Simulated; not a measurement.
Worked calculations on one periodic cell of amorphous Zr20O43Lu2: Zr20O43Lu2, 65 atoms, volume 822.9 Å³, made by a melt-quench on the CHGNet potential and relaxed with DFT. O atoms were pushed apart under 1.9 Å during the dynamics, to hinder bonds among them. It is a model cell: composition and starting density were chosen by hand, and all elements were melted together. Cycles of charging were run to anneal it. All values below come from PBE, scalar-relativistic without spin-orbit coupling (plane waves to 420 eV, PAW). Sampling: a 2×2×2 Γ-centred mesh; Fermi-Dirac width 0.02 eV; no spin polarisation. Its volume was relaxed, its shape was free, and it stands at a mean pressure of 0.5 GPa with stress components up to 1.1 GPa; the relaxation ran on the zone centre alone. Its density went from a set 5.65 to 5.78 g/cm³. The cell is small and was quenched far faster than a real film, so it is one sample of the glass.

Four energies for an added electron at PBE on the zone centre alone (charged cells in a uniform background, spin-polarised): neutral at the neutral geometry -137647.703 eV; charged at the neutral geometry -137634.445 eV; charged and relaxed -137634.585 eV; neutral at the charged geometry -137647.476 eV.

Problem. Find the two relaxation energies and their sum, the reorganisation energy.

Solution. On charging: -137634.445 − (-137634.585) = 0.140 eV. On discharging: -137647.476 − (-137647.703) = 0.227 eV. The sum is 0.367 eV. The carrier's level spreads over 14 of the 65 atoms' worth, so it counts as partly localised, most on one Zr atom with neighbours O 2.04 Å, O 2.08 Å, O 2.09 Å, O 2.14 Å, O 2.15 Å, O 2.18 Å (neutral geometry). The values are uncorrected: the image energy of a point charge in this cell, 2.84 × 14.40 / (2 × 9.4) = 2.2 eV before screening, is screened by electrons alone at the fixed geometry and by ions too after relaxing, and the carrier can be spread before it relaxes. The discharging term compares two neutral cells and holds no image energy, but the charging term can be off by up to that value times 1/ε∞, some tenths of an eV. PBE's self-interaction favours spread-out carriers, so a hybrid can localise more.

Four energies for a hole at PBE on the zone centre alone (charged cells in a uniform background, spin-polarised): neutral at the neutral geometry -137647.703 eV; charged at the neutral geometry -137657.378 eV; charged and relaxed -137657.906 eV; neutral at the charged geometry -137646.598 eV.

Problem. Find the two relaxation energies and their sum, the reorganisation energy.

Solution. On charging: -137657.378 − (-137657.906) = 0.528 eV. On discharging: -137646.598 − (-137647.703) = 1.105 eV. The sum is 1.633 eV. The carrier's level spreads over 3 of the 65 atoms' worth, so it counts as localised, most on one O atom with neighbours Zr 2.24 Å, Zr 2.28 Å, Lu 2.28 Å, Lu 2.36 Å (neutral geometry). The values are uncorrected: the image energy of a point charge in this cell, 2.84 × 14.40 / (2 × 9.4) = 2.2 eV before screening, is screened by electrons alone at the fixed geometry and by ions too after relaxing, and the carrier can be spread before it relaxes. The discharging term compares two neutral cells and holds no image energy, but the charging term can be off by up to that value times 1/ε∞, some tenths of an eV. PBE's self-interaction favours spread-out carriers, so a hybrid can localise more.
